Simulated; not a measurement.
monolayer 1H WSe2 under biaxial strain, atoms relaxed at each strain; no spin-orbit coupling. Depth of the valence edge below the vacuum level, read on the runs' k-meshes; the valley that forms the edge may change with strain.

The numbers are results of PBE (plane waves to 420 eV, PAW), not measurements.

| run | strain (%) | valence edge below vacuum (eV) |
|---|---|---|
| -4 % | -4 | 4.94 |
| -2 % | -2 | 5.01 |
| +0 % | 0 | ? |
| +2 % | 2 | 5.19 |
| +4 % | 4 | 5.18 |
| +6 % | 6 | 5.10 |

Fit a straight line y = a·x + b by least squares to the 5 complete rows (x: strain (%); y: valence edge below vacuum (eV)).

the means are x̄ = 1.20 and ȳ = 5.0840; Σ(x − x̄)² = 68.800 and Σ(x − x̄)(y − ȳ) = 1.4160, so a = 0.021 and b = ȳ − a·x̄ = 5.059. The largest residual is 0.090. The residuals are not random scatter: the depth rises from -4 % to +2 % and falls from +2 % to +6 %, so a straight line is a poor model here and its slope is an average over two opposite trends, not a rate at which the edge moves with strain.

What does the line predict for the withheld row, +0 %, and what did the calculation give?

the line gives 5.06; the calculation gave 5.09, a miss of 0.03. That is below the largest residual of 0.090, but one close value does not make the line a good model of this bent series.
